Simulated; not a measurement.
Start of a relaxation of Zr-slab on MoSe2 (a run towards one local minimum of the spacing) (MoSe2 trigonal-prismatic (1H); facing atoms over hollows or bridges; layers strained to one cell):

```yaml
crystal:
  lattice:
    - [3.28228, 0.00000, 0.00000]
    - [-1.64114, 2.84254, 0.00000]
    - [0.00000, 0.00000, 31.92000]
  atoms:
    - { symbol: Se, position: [0.66667, 0.33333, 0.28195] }
    - { symbol: Mo, position: [0.33333, 0.66667, 0.33427] }
    - { symbol: Se, position: [0.66667, 0.33333, 0.38659] }
    - { symbol: Zr, position: [0.00000, 0.00000, 0.47744] }
    - { symbol: Zr, position: [0.33333, 0.66667, 0.55764] }
    - { symbol: Zr, position: [0.00000, 0.00000, 0.63784] }
    - { symbol: Zr, position: [0.33333, 0.66667, 0.71805] }
```

Level of theory: PBE (plane waves to 420 eV, PAW). Scalar-relativistic, without spin–orbit coupling; the runs are not spin-polarised. Its k-point mesh 15×15×1, Fermi–Dirac width 0.05 eV. A dipole correction is on.

Without a dispersion term the force test is met over a range of spacings. Held fixed: the whole cell; x and y of atoms 6, 7 are held; free forces relaxed under 0.012 eV/Å.

**Question.** What does it relax into, and how much energy is released?

**Answer.** The energy falls by 0.264 eV, and the end has space group P3m1, which the start had and the run cannot lower; the largest move of an atom within the cell is 0.454 Å (Se3).

```yaml
crystal:
  lattice:
    - [3.28228, 0.00000, 0.00000]
    - [-1.64114, 2.84254, 0.00000]
    - [0.00000, 0.00000, 31.92000]
  atoms:
    - { symbol: Se, position: [0.66667, 0.33333, 0.29077] }
    - { symbol: Mo, position: [0.33333, 0.66667, 0.34288] }
    - { symbol: Se, position: [0.66667, 0.33333, 0.40082] }
    - { symbol: Zr, position: [0.00000, 0.00000, 0.47161] }
    - { symbol: Zr, position: [0.33333, 0.66667, 0.54913] }
    - { symbol: Zr, position: [0.00000, 0.00000, 0.63179] }
    - { symbol: Zr, position: [0.33333, 0.66667, 0.70680] }
```
